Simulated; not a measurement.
**Cohesive energy of GeSe (model structure, started from the NiAs type, P6₃/mmc, No. 194, 4 atoms in the cell) at several levels of theory**

No measured value is used here. The PBE-D3(BJ) run warned that an interatomic distance lies near a switch of the dispersion term, which can move the relaxed cell at that level.

```json
[
 {"level (code)": "LDA", "value (eV/atom)": "4.21", "cell (Å³/atom)": "21.41"},
 {"level (code)": "PBE", "value (eV/atom)": "(withheld)", "cell (Å³/atom)": "23.27"},
 {"level (code)": "PBEsol", "value (eV/atom)": "3.75", "cell (Å³/atom)": "21.96"},
 {"level (code)": "PBE-D3(BJ)", "value (eV/atom)": "3.66", "cell (Å³/atom)": "22.26"}
]
```

### Question
Some entries are withheld; supply them.

### Answer

- PBE, value (eV/atom): 3.32

Free atoms are spin-polarised, in the lowest state found; at levels without +SOC their spin–orbit coupling is left out.  Each level is taken at its own relaxed cell. The program's density-functional and Hartree–Fock values are scalar-relativistic unless marked +SOC, with PAW data made under PBE.

A model structure was made by putting elements into a prototype or built by hand; it is no filed structure, need not be a known phase, and can be a saddle point held by its symmetry.
